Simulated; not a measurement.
Here is the system:

```yaml
crystal:
  lattice:
    - [-1.76671, 2.91737, 5.07950]
    - [1.76671, -2.91737, 5.07950]
    - [1.41217, 2.56283, -5.07950]
  atoms:
    - { symbol: In, position: [0.55164, 0.55164, 0.00000] }
    - { symbol: In, position: [0.26132, 0.76132, 0.50000] }
    - { symbol: Zn, position: [0.96360, 0.96360, 0.00000] }
    - { symbol: O, position: [0.34049, 0.96031, 0.07815] }
    - { symbol: O, position: [0.88216, 0.26234, 0.92185] }
    - { symbol: O, position: [0.15002, 0.19605, 0.59527] }
    - { symbol: O, position: [0.60077, 0.55475, 0.40473] }
```

No spin polarisation.

A single point on hypothetical I-4 ZnIn2O4 with a change (uniaxial stress, 0.5 GPa compression along x), its geometry relaxed with PBEsol. In that relaxation the open I-4 structure collapsed to a much denser C2 structure (from 15.8 to 12.6 Å³ per atom), so this is another structure and not a slightly strained I-4 cell.

Calculations: r2SCAN, no spin-orbit coupling. Settings: 10×10×10 k-points, 0.05 eV Fermi–Dirac smearing.

Question: Predict the gap character, pressure, band gap and width of the top valence band.

Answer: 
```json
{
 "gap_character": "direct at Γ",
 "pressure": "0.22 GPa",
 "band_gap": "0.75 eV",
 "width_of_the_top_valence_band": "0.69 eV"
}
```

Single points use the geometry relaxed with PBEsol. Load acts through the strain it causes; cell and atoms are relaxed under it. Beyond what the load breaks, stability against distortions was not tested. The cell was made from ZnIn$_{2}$O$_{4}$ (space group I-4, No. 82; a hypothetical phase, not in the database extracts checked) by this change: uniaxial stress, 0.5 GPa compression along x.
